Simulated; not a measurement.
Base system: Sr in the fcc (Cu type) structure (space group Fm-3m, No. 225; a = 6.029 Å).

(Cell as relaxed with PBE.)

Levels (PAW, earlier PAW set): PBE (420 eV, no spin-orbit coupling); r2SCAN (500 eV, no spin-orbit coupling).

Each level relaxes its own structure.

```json
[
 {"base": "volume per atom", "PBE": "54.78 Å³", "r2SCAN": "56.75 Å³"},
 {"base": "lattice parameter a", "PBE": "6.029 Å", "r2SCAN": "6.100 Å"},
 {"base": "band gap", "PBE": "zero", "r2SCAN": "zero"}
]
```

One thing is altered: a negative pressure, −2 GPa.

| quantity | PBE | r2SCAN |
|---|---|---|
| lattice parameter a | 6.594 Å | [?] |
| band gap | zero | [?] |

Problem. What does r2SCAN give?

Solution. 
- lattice parameter a, r2SCAN: 6.624 Å
- band gap, r2SCAN: zero

PBE's lattice parameter a lies 0.0306 Å below r2SCAN's (0.5 %); the two agree on the band gap. Neither level is exact; r2SCAN is the comparison here, not a measurement.

Load acts through the strain it causes; cell and atoms are relaxed under it. Stability against distortions was not tested.
